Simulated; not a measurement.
Take Nb in the bcc (W type) structure (space group Im-3m, No. 229) as the base.

```
CELL_PARAMETERS angstrom
     -1.65478     1.65478     1.65478
      1.65478    -1.65478     1.65478
      1.65478     1.65478    -1.65478
ATOMIC_POSITIONS crystal
  Nb 0.00000 0.00000 0.00000
```

Cartesian axes are those of the cell as printed.

Calculations: PBE, PAW, 420 eV (scalar-relativistic without spin-orbit coupling), earlier PAW set.

For the base:

```
Quantity                         Value
-----------------------------  -------
Shortest interatomic distance  2.866 Å
```

Modification: a free-standing slab of 7 layers (7 atoms, 1 a layer) is cut normal to [110], with 15 Å of vacuum and the in-plane cell held at bulk.

Task: What happens to the excess energy per area of both faces, change of the spacing d12 from its bulk value of 2.340 Å and shortest interatomic distance?

Result: The excess energy per area of both faces (slab less bulk energy over the cell's area: twice a surface energy) comes out as 4.2 J/m² (uncertain by up to 0.1 J/m²); the change of the spacing d12 from its bulk value of 2.340 Å comes out as -4.5 %; the shortest interatomic distance decreases by 0.085 Å to 2.781 Å.

Slab and bulk use different k-meshes, which limits the precision of the excess energy. Whether these cells are dynamically stable was not tested. The final runs are not spin-polarised.
